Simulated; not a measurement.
## Sc under a change: uniaxial strain ε_xx = +1.50 %

Consider Sc in the hcp (Mg type) structure (space group P6_3/mmc, No. 194; a = 3.318 Å, c = 5.186 Å; relaxed with 0.1 eV smearing). Axes: x lies along a and z along c of the hexagonal cell.

Now apply this change: the cell is stretched by 1.50 % along x with no lateral relaxation; the atoms relax in the strained cell.

Calculations: plane-wave PAW DFT at the PBE level (unnamed code 420 eV), spin-orbit coupling left out. k-mesh 20×20×11 (Γ-centred); smearing 0.1 eV (Fermi–Dirac).

- Volume per atom: 25.09 Å³ (base 24.72 Å³)
- Space group: Cmcm (No. 63) (base P6_3/mmc (No. 194))
- Shortest interatomic distance: 3.231 Å (base 3.224 Å)
- Energy relative to the base (free energy F): +1.6 meV/atom
- Pressure (mean of the normal stresses, compression positive): -0.8 GPa (base 0.0 GPa)
- Band gap: zero (base zero)
- Stress (xx, yy, zz, yz, xz, xy; compression positive): (-1.4, -0.5, -0.4, 0.0, 0.0, 0.0) GPa

No phonon test of stability was made. All final runs are without spin polarisation.
